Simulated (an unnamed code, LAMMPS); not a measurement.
# Ge lens of 9 atoms, radius 0.50 nm, coherent in Si, 6x6x6 cubic cells at the host's lattice parameter

Cell 32.82 × 32.82 × 32.82 Å, Si1719Ge9, 1728 atoms. Prepared with Tersoff's 1989 multicomponent potential (SiCGe.tersoff) (LAMMPS): minimisation. 

That structure was relaxed on with the unnamed code with PBE, support functions at accuracy medium on the grid of 370 eV. Basis: localised support functions (accuracy medium) on a full density matrix. k-points: zone centre alone; occupations: Fermi-Dirac, 0.010 eV; spin polarisation not allowed. No spin-orbit coupling.

**Question.** What does DFT change in the classical structure?

**Answer.** Very little within this fixed cell: over 3 steps, atoms move by 0.002 Å root mean square (over all 1728 atoms, nearly all of them Si), 0.02 Å at most. A change in lattice parameter can't show here: in this cell the classical potential is under tension (pressure −1.9 GPa), while PBE is nearly free of stress (−0.1 GPa).
| quantity | classical minimum | after DFT steps |
|---|---|---|
| 4-fold atoms (%) | 100.0 | 100.0 |
| spread of bond angles (°) | 0.2 | 0.2 |
